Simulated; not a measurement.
## A computed series for HfO2: response to strain

Consider HfO2 (space group P4_2/nmc, No. 137; a = 3.605 Å, c = 5.265 Å). Axes: x, y, z lie along a, b, c of the conventional cell.

Strains are applied to the cell and any free atomic positions relax; under stress the whole cell relaxes.

All numbers come from DFT with PBE, PAW potentials and a 420 eV plane-wave cutoff, no spin-orbit coupling, earlier PAW set.

Notes on the quantities. energy relative to the base: free energy F.

| change | band gap | electron mass | energy relative to the base | gap character |
|---|---|---|---|---|
| base | 4.67 eV | 1.0 mₑ along c, 0.88 mₑ across (at Γ) | 0 meV/atom | indirect, Z → Γ |
| isotropic strain +2.40 % | 4.47 eV | 2.1 mₑ along c, 0.63 mₑ across (at Γ) | +31 meV/atom | indirect, M–Γ (50 % along) → Γ |
| uniaxial strain ε_zz = −1.69 % | 4.59 eV | 1.9 mₑ along z, 0.61 mₑ across (at Γ) | +2.9 meV/atom | indirect, M–Γ (62 % along) → Γ |
| uniaxial stress, 8 GPa tension along z | 4.74 eV | 1.0 mₑ along z, 0.97 mₑ across (at Γ) | +12 meV/atom | indirect, Z → Γ |

With Hf present, leaving out spin-orbit coupling can change the band edges. Effective masses come from finite differences of ±0.01 Å⁻¹. Beyond what the load breaks, stability against distortions was not tested. This is not the structure that HfO2 has at room temperature and ambient pressure.
